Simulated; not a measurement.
H on the 1x1 (0001) surface of WC-type WN (cut with top plane W), one in a 2x2 cell, energies for each (28.5 Å²). Energies are against ½ H2(g), without zero-point or thermal terms; each row is named by its start.

Calculation: PBE (plane waves to 420 eV, PAW).

Q: Which site binds most strongly?
A. top W
B. hollow W-W-W
C. over N at depth 1.4 Å

A: B, hollow W-W-W. Adsorption energies: hollow W-W-W -0.94 eV; over N at depth 1.4 Å -0.71 eV; top W -0.40 eV.
